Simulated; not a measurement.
**How the band gap of CsCl-type TlI (high-temperature phase) moves with the method**

No measured gap is used here.

```csv
level (code),value (eV),cell (Å³/atom)
LDA+SOC,0.64 (indirect),37.18
PBEsol+SOC,0.69 (indirect),37.18
r²SCAN-D4,2.11,38.25
Hartree–Fock,6.97,37.18
```

Computed values are for a static lattice. Levels without +SOC have no spin–orbit coupling; where heavier elements are present it shifts gaps, mostly down, and can invert bands.  r²SCAN-D4: the gap is read on the k mesh or supercell of the run alone and can be too large. Values are at the measured cell; r²SCAN-D4 at the level's own equilibrium cell, where an interatomic distance lies near a switch of the dispersion term, which can move the cell. Cutoffs and k meshes differ between the levels. The program's density-functional and Hartree–Fock values are scalar-relativistic unless marked +SOC, with PAW data made under PBE.

The program is a quantum-chemistry and plane-wave code.
